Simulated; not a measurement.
**MgSe: uniaxial strain ε_zz = −3.00 %**

The parent structure is MgSe in the rock salt structure (space group Fm-3m, No. 225; a = 5.450 Å). Axes: x, y, z lie along the cube axes.

Modification: the cell is compressed by 3.00 % along z with no lateral relaxation, atoms relaxed at fixed cell.

All numbers come from PBEsol/PAW, without spin-orbit coupling. Settings: 10×10×10 k-points, 0.05 eV Fermi–Dirac smearing.

The volume per atom drops by 0.61 Å³, from 20.23 Å³ to 19.62 Å³ and the space group goes from Fm-3m (No. 225) to I4/mmm (No. 139). The shortest interatomic distance shrinks by 0.082 Å (2.725 Å → 2.643 Å) and the energy increases by 8.1 meV/atom. The pressure (mean of the normal stresses, compression positive) goes from zero to 22.4 kbar and the band gap drops by 0.093 eV, from 1.78 eV to 1.68 eV. The gap character comes out as indirect, Γ → M and the electron mass becomes 0.46 mₑ along k, 0.25 mₑ across (at X) (base: 0.49 mₑ along k, 0.23 mₑ across (at X)). The valence-band top at Γ (three highest levels, from the VBM) goes from 0.00, 0.00, 0.00 eV to 0.00, 0.00, -0.16 eV and the stress (xx, yy, zz, yz, xz, xy; compression positive) amounts to (1.09, 1.09, 4.54, 0.00, 0.00, 0.00) GPa.

Masses are band curvatures over ±0.01 Å⁻¹ around the edge. Along k means along the line from Γ to the band edge. No phonon test of stability was made. Labels are those of the standard path for the cell's own space group.
